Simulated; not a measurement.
This concerns the formation energy of Mg3Sb2 (P-3m1) from the elements. Reaction: 2 Sb (R-3m) + 3 Mg (hcp) → Mg3Sb2 (P-3m1). Negative: the products are lower in energy. The value is per atom of the solid.

Mg3Sb2 (P-3m1), 5 atoms in the cell, k-point mesh 12×12×6 on the run's own vectors.
Mg3Sb2 is taken in the trigonal space group P-3m1 (No. 164), Pearson symbol hP5. Cell: a = b = 4.5205 Å, c = 7.1409 Å, α = β = 90.00°, γ = 120.00°. Mg1 on 1a sees 6 Sb at 3.058 Å (octahedral). Mg2 on 2d is coordinated by 4 Sb at 2.809–2.916 Å (tetrahedral). Sb on 2d is surrounded by 7 Mg at 2.809–3.058 Å. (Neighbours: up to the widest gap in distance over summed covalent radii, below 1.35, at either atom; cation-cation and far metal-metal contacts left out.)

Sb (R-3m), 2 atoms in the cell, k-point mesh 10×10×10 on the run's own vectors. Conventional cell: a = b = 4.324 Å, c = 11.050 Å, α = β = 90.00°, γ = 120.00°.

Mg (hcp, P6₃/mmc), 2 atoms in the cell, k-point mesh 24×24×12 on the run's own vectors. Conventional cell: a = b = 3.1370 Å, c = 5.1011 Å, α = β = 90.00°, γ = 120.00°.

Plane-wave PAW calculations with the program, its default PAW set, cutoff 420 eV, 500 eV for r2SCAN. The structures are at rest with PBE+D3(BJ); other levels are single points on them. HSE06 runs on coarser k-point meshes, mended by the PBE difference between the two meshes. Some cells are metallic or hold partly filled levels, where a hybrid on a coarse mesh is less sure. Neutral cells; Fermi-Dirac smearing of at most 0.10 eV in the solids, energies taken to zero width. The lattices are those relaxed with PBE+D3(BJ), so at other levels the solids can be strained, which adds to the spread. A dispersion term (D3(BJ), or D4 for r2SCAN) was computed beside these levels and is taken off wherever the name lacks it. Static lattices, no vibrational contributions. The structures are the rest points that the relaxations reached, not proven lowest. The runs are scalar-relativistic, without spin-orbit coupling. The state moves with the level: Mg3Sb2 (P-3m1) is free of partly filled levels with r2SCAN but metallic or partly filled with PBE. The state moves with the level: Mg3Sb2 (P-3m1) is free of partly filled levels with r2SCAN+D4 but metallic or partly filled with PBE. The state moves with the level: Mg3Sb2 (P-3m1) is free of partly filled levels with HSE06 but metallic or partly filled with PBE.

**Question.** Give the value at the level PBE+D3(BJ).

**Answer.** -0.37 eV/atom, for 2 Sb (R-3m) + 3 Mg (hcp) → Mg3Sb2 (P-3m1).

**Question.** List the value at the remaining levels and say how far they part.

**Answer.** 
```json
[
 {"Method": "r2SCAN", "value (eV/atom)": "-0.50", "less PBE+D3(BJ)": "-0.13"},
 {"Method": "r2SCAN+D4", "value (eV/atom)": "-0.51", "less PBE+D3(BJ)": "-0.14"},
 {"Method": "HSE06", "value (eV/atom)": "-0.49", "less PBE+D3(BJ)": "-0.12"}
]
```

The levels span 0.14 eV/atom, from r2SCAN+D4 (-0.51) to PBE+D3(BJ) (-0.37).
